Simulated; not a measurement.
Here is the system:

```xyz
5
Lattice="4.0827 0.0000 0.0000 0.0000 4.0827 0.0000 0.0000 0.0000 4.0827" Properties=species:S:1:pos:R:3 pbc="T T T"
Sr     2.0414     2.0414     2.0414
Hf     0.0000     0.0000     0.0000
O      0.0000     2.0414     0.0000
O      2.0414     0.0000     0.0000
O      0.0000     0.0000     2.0414
```

A single point on SrHfO3 with a change (pressure 3 GPa), its geometry relaxed with PBEsol.

The values are results of PBEsol (plane waves to 420 eV, PAW, noncollinear with spin-orbit coupling), not measurements. Settings: 8×8×8 k-points, 0.05 eV Fermi–Dirac smearing.

What is the computed electron mass (degenerate bands, along [100])?

0.33, 0.74 mₑ (at Γ).

Single points use the geometry relaxed with PBEsol. The levels and masses belong to the bands next to the band gap. Load acts through the strain it causes; cell and atoms are relaxed under it. Effective masses come from finite differences of ±0.01 Å⁻¹. Stability against distortions was not tested. The cell was made from SrHfO3 in the cubic perovskite structure (space group Pm-3m, No. 221) by this change: pressure 3 GPa. Many cubic perovskites are stable only at high temperature; tilts and polar distortions were not tested.

The program is an electronic-structure code.
